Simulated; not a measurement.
An input for (SiC)4/(AlN)4 wurtzite (10-10) superlattice on SiC -2.0% (SiC held in this type, which need not be the stable form):

Input:
```yaml
crystal:
  lattice:
    - [3.030095808, 0.0, 0.0]
    - [0.0, 4.972743181, 0.0]
    - [0.0, 0.0, 21.769996123]
  atoms:
    - { symbol: Si, position: [0.0, -0.005346988, 0.000619453] }
    - { symbol: C, position: [0.0, 0.365896144, 0.002137539] }
    - { symbol: Si, position: [0.5, 0.48742326, 0.042581947] }
    - { symbol: C, position: [0.5, 0.8657728, 0.040938752] }
    - { symbol: Si, position: [0.5, -0.009604365, 0.123700348] }
    - { symbol: C, position: [0.5, 0.367463637, 0.124807239] }
    - { symbol: Si, position: [0.0, 0.489599933, 0.166315976] }
    - { symbol: C, position: [0.0, 0.867138427, 0.165355806] }
    - { symbol: Si, position: [0.0, -0.010400067, 0.247472537] }
    - { symbol: C, position: [0.0, 0.367138427, 0.248432706] }
    - { symbol: Si, position: [0.5, 0.490395635, 0.290088165] }
    - { symbol: C, position: [0.5, 0.867463637, 0.288981273] }
    - { symbol: Si, position: [0.5, -0.01257674, 0.371206566] }
    - { symbol: C, position: [0.5, 0.3657728, 0.372849761] }
    - { symbol: Si, position: [0.0, 0.494653012, 0.41316906] }
    - { symbol: C, position: [0.0, 0.865896144, 0.411650973] }
    - { symbol: Al, position: [0.0, 0.001360161, 0.49621595] }
    - { symbol: N, position: [0.0, 0.387903875, 0.493462388] }
    - { symbol: Al, position: [0.5, 0.508845364, 0.538064444] }
    - { symbol: N, position: [0.5, 0.888746836, 0.541058494] }
    - { symbol: Al, position: [0.5, 0.007060404, 0.623028231] }
    - { symbol: N, position: [0.5, 0.388976255, 0.620693074] }
    - { symbol: Al, position: [0.0, 0.507634093, 0.664548369] }
    - { symbol: N, position: [0.0, 0.889130165, 0.66665849] }
    - { symbol: Al, position: [0.0, 0.007634093, 0.749240143] }
    - { symbol: N, position: [0.0, 0.389130165, 0.747130023] }
    - { symbol: Al, position: [0.5, 0.507060404, 0.790760282] }
    - { symbol: N, position: [0.5, 0.888976255, 0.793095439] }
    - { symbol: Al, position: [0.5, 0.008845364, 0.875724069] }
    - { symbol: N, position: [0.5, 0.388746836, 0.872730018] }
    - { symbol: Al, position: [0.0, 0.501360161, 0.917572563] }
    - { symbol: N, position: [0.0, 0.887903875, 0.920326125] }
basis:
  ecutwfc: 500
  ecutrho_ratio: 4
  xc_grid: 4
kpoints:
  mp_grid: { grid: [8, 5, 1] }
hamiltonian:
  xc: r2scan
  dispersion: none
  pseudopotentials: { kind: paw }
scf:
  n_extra_bands: 13
  occupations: { method: fermi_dirac, width: 0.01 }
  convergence: { dr2_threshold: 0.000000001 }
output:
  eigenstates:
    kpoints:
      - [0, 0, 0]
      - [0, 0, 0.5]
      - [0.5, 0.5, 0]
      - [0.5, 0, 0]
      - [0, 0.5, 0]
    e_range: [-4, 6]
    localisation: true
  eigenvalues: true
```

These are r2SCAN (plane waves to 500 eV, PAW) values and carry that method's errors. Spin–orbit coupling is left out. Its k-point mesh 8×5×1, Fermi–Dirac width 0.01 eV.

Task: Write the closing report of this run, without the band table and long remarks, to eight decimals at most.

Result: 
```
SCF converged after 10 iterations
Free energy (F): -14557.633149 eV
Harris-Foulkes:  -14557.633149 eV  (|F-HF|=2.91e-11)
Internal energy: -14557.633149 eV  (E = F + TS)
E sigma→0 (E₀):  -14557.633149 eV
Fermi energy:    10.872684 eV
--- Per-component energies (eV) ---
  E_band       = 311.065908
  E_kinetic    = 2384.852711
  E_local      = -2640.421550  (includes V_loc(G=0)·N_el)
  E_nonlocal   = 838.874382
  E_hartree    = 901.045956
  E_xc         = -1605.647036
  E_vxc        = -1907.906344  (∫ρ·V_xc dr)
  E_paw        = -9782.923592  (= ΣΔE_a)
  E_vpaw       = -262.359994  (= ΣTr[D̂ρ^β])
  E_aug_tail   = 0.000213  (compensation charges beyond the density's cutoff)
  E_vtau       = 95.934952  (kinetic-family band-sum trace: ∫τ·v_τ [+ j·A + Jᵃ·Aᵃ] dr)
  E_ewald      = -4651.887197
  E_core_change = -1.527035  (= ΣΔE_core)
  E_smearing   = 0.000000  (= −TS)
  E_closure    = 0.000000  (closes the sum)
  Σ components = -14557.633149   (vs F -14557.633149, Δ=0.00e0)
```

Cost: about 2.2 core-minutes (a rough figure).
